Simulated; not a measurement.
CO2 on monolayer 1H MoS2, one in a 3x3 cell, energies for each (79.0 Å²). Energies are against CO2(g), without zero-point or thermal terms; each row is named by its start.

Host crystal: monolayer 1H MoS2, with a band gap (PBE, scalar-relativistic without spin-orbit coupling).

These are PBE with D3(BJ) dispersion (plane waves to 420 eV, PAW) values and carry that method's errors.

Slab: 30 atoms; k 2x2x1, smearing 0.01 eV, dipole-corrected; 1 atoms held, the rest relaxed; each run with such symmetry as its start has; no spin, no spin-orbit, no U.

A negative adsorption energy means that the adsorbate is more stable on the surface than in its reference. Starts that drift may end in the same place. Heights count from the host atoms within 0.3 Å of the top one.

| starting site | E_ads (eV) | height (Å) | nearest host atom (Å) | bonded to | change of the vacuum step (eV) | lateral drift (Å) |
|---|---|---|---|---|---|---|
| top S | -0.17 | 3.24 | S 3.25 | none within bonding distance | 0.01 | 0.0 |
| over Mo at depth 1.6 Å | -0.18 | 3.15 | S 3.34 | none within bonding distance | -0.01 | 0.8 |
| hollow S-S-S | -0.19 | 3.14 | S 3.32 | none within bonding distance | -0.01 | 0.8 |
| bridge S-S (span 3.2 Å) | -0.19 | 3.09 | S 3.47 | none within bonding distance | -0.01 | 0.0 |
